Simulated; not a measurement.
## A computed series for CsSnBr3: point defects

Start from a 10-atom supercell of CsSnBr3 in the cubic perovskite structure (space group Pm-3m, No. 221; a = 5.764 Å) at its relaxed geometry.

One neutral defect a cell, atoms relaxed at fixed cell.

All numbers come from DFT with PBEsol, PAW potentials and a 420 eV plane-wave cutoff, no spin-orbit coupling, earlier PAW set.

For the base:

Pressure: 0.0 GPa

Task: The aim is a pressure between -2.0 GPa and -1.3 GPa. Which of these changes reaches it?
A) Cs on a Br site (antisite)
B) Cd on a Sn site
C) Cs on a Sn site (antisite)

Result: B, Cd on a Sn site. It gives -1.6 GPa; Cs on a Sn site (antisite) gives 2.2 GPa; Cs on a Br site (antisite) gives 1.2 GPa. Changes not listed may reach it too

The magnetic state is the one reached from the starting moments; the real material's order can differ, and small cells can't hold many antiferromagnetic ones. In so small a cell the defect repeats every few ångströms: this is an ordered compound, not a dilute defect. A case with no gap was solved on a k-mesh chosen for an insulator, which is coarse for it. Seeded moments were not kept for Cd on a Sn site and Cs on a Br site (antisite). Many cubic perovskites are stable only at high temperature; tilts and polar distortions were not tested.
